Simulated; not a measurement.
Cubic perovskite BaHfO₃ was calculated with HSE06 (PAW).

Settings: plane-wave cutoff 460 eV, 6×6×6 k mesh, Fermi–Dirac smearing 0.01 eV, scalar-relativistic PAW data made under PBE.

Properties against volume:

| V (Å³/atom) | P (GPa) | direct gap at Γ (eV) | smallest gap on the k mesh (eV) |
|---|---|---|---|
| 13.824 | 9.78 | 5.382 | 5.298 |
| 14.187 | 4.58 | 5.367 | 5.242 |
| 14.586 | -0.37 | 5.344 | 5.180 |
| 14.915 | -3.94 | 5.319 | 5.127 |
| 15.279 | -7.43 | 5.287 | 5.068 |

The fundamental gap (5.18 eV at the equilibrium volume, on the SCF mesh) lies elsewhere than Γ–Γ.

Note: each volume is a single point with the structure held cubic, so the cell can be a saddle point above a distorted one.

Spin–orbit coupling is not included.

The program is a code for electronic structure.
